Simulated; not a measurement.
Unnamed-code run on TiPd (P1, 2 atoms in the cell): self-consistent single point.

Method: LDA (PW92) with spin-orbit coupling, PAW files made with PBE (plane waves; the unnamed code).

```yaml
crystal:
  lattice:
    - [3.17580, 0.00000, 0.00000]
    - [0.00000, 3.17580, 0.00000]
    - [0.00000, 0.00000, 3.17580]
  atoms:
    - { symbol: Ti, position: [0.51086, 0.50389, 0.50314] }
    - { symbol: Pd, position: [0.98914, 0.99611, 0.99686] }
```

Reference input (self-consistent single point, DFT, LDA (PW92), plane waves, PAW files made with PBE): kpoints.mp_grid.grid = 9 9 9; hamiltonian.xc = lda; hamiltonian.pseudopotentials = {kind: paw} (an earlier, softer set of the program's PAW files); scf.occupations.method = gaussian; scf.occupations.width = 0.05 eV. This run's input differs from it in these lines:

Unnamed-code input:
```diff
@@ -16,3 +16,6 @@
     paw: { folder: ./paw }
-    kind: paw
+    kind: paw_fr
+magnetization:
+  noncollinear: true
+  spin_orbit: true
 scf:
```

Log, with long lists cut:

```
SCF iter   1: F=—  HF=-9313.539968 eV  |F-HF|=—  |Δ(HF+E_count)|=         —  Δρ=6.52e-1  dr2=2.31e2  dr2_m=0.00e0 (ungated)  ethr=3.10e-3  |M|=0.00e0 ∫|m|=0.00e0 μB  |m|>n=0.0e0 m-floor=0.0e0 τ_xc=0.0e0  β_m=0.30  ⟨swp⟩=7.9  Hψ=68428  notcnv=0
all-band conjugate gradients solve this SCF's bands
preconditioner: auto → none
   [... lines left out ...]
SCF iter  10: F=—  HF=-9297.897511 eV  |F-HF|=—  |Δ(HF+E_count)|=   2.72e-7  Δρ=6.56e-6  dr2=1.62e-8  dr2_m=0.00e0 (ungated)  ethr=3.33e-10  |M|=0.00e0 ∫|m|=0.00e0 μB  |m|>n=0.0e0 m-floor=0.0e0 τ_xc=0.0e0  β_m=0.75  ⟨swp⟩=9.4  Hψ=58799  notcnv=0
SCF iter  11: F=-9297.897511 eV  HF=-9297.897511 eV  |F-HF|=1.09e-9  |Δ(HF+E_count)|=   2.83e-9  Δρ=1.78e-6  dr2=1.21e-9  dr2_m=0.00e0 (ungated)  ethr=5.38e-11  |M|=0.00e0 ∫|m|=0.00e0 μB  |m|>n=0.0e0 m-floor=0.0e0 τ_xc=0.0e0  ⟨swp⟩=1.5  Hψ=35576  notcnv=0
SCF 1 converged in 11 iterations: F = -9297.897511 eV  dr2 = 1.21e-9
Magnetization: |M| = 0.0000 μB,  M = (+0.0000, +0.0000, +0.0000) μB
Absolute magnetization: 0.0000 μB (∫|m|)
  site 0: m = (+0.0000, +0.0000, +0.0000) μB, |m| = 0.0000 μB  (R = 1.11 Å)
  site 1: m = (+0.0000, +0.0000, +0.0000) μB, |m| = 0.0000 μB  (R = 1.11 Å)
Free energy (F): -9297.897511 eV
Internal energy: -9297.892212 eV  (E = F + TS)
E sigma→0 (E₀):  -9297.894862 eV
Entropy (-TS):   -0.005298 eV (-2.649 meV/atom)
Fermi energy:    16.595575 eV
--- Forces (eV/Å), atoms counted from 1 ---
  atom   1  Ti    -0.16219167    -0.05966409    -0.04830372
  atom   2  Pd     0.16221427     0.05967434     0.04831152
--- Stress (GPa, compression-positive) ---
      -11.135554       0.043285       0.035078
        0.043285     -10.994185       0.012912
        0.035078       0.012912     -10.986515
  P = ⅓ Tr σ = -11.0388 GPa (-110.388 kbar)
  The stress holds the Pulay correction. Without it, at fixed plane waves, as pw.x and ABINIT print it: P = -11.1148 GPa
```

The run converged in 11 iterations. Against the reference run the pressure hardly changes (-11.03 to -11.04 GPa) and the largest force hardly changes (0.175 to 0.179 eV/Å).

The starting cell comes from a database of computed structures (which also holds hypothetical and non-ambient phases and stackings), without a prior relaxation at this level. Its atoms were displaced at random from the sites of space group no. 221. With a pressure of about -11 GPa the cell is away from its equilibrium volume at this level. The unnamed code's pressure includes its estimate of the finite-basis (Pulay) stress.

Cost on one core of a shared machine: roughly 2 min.
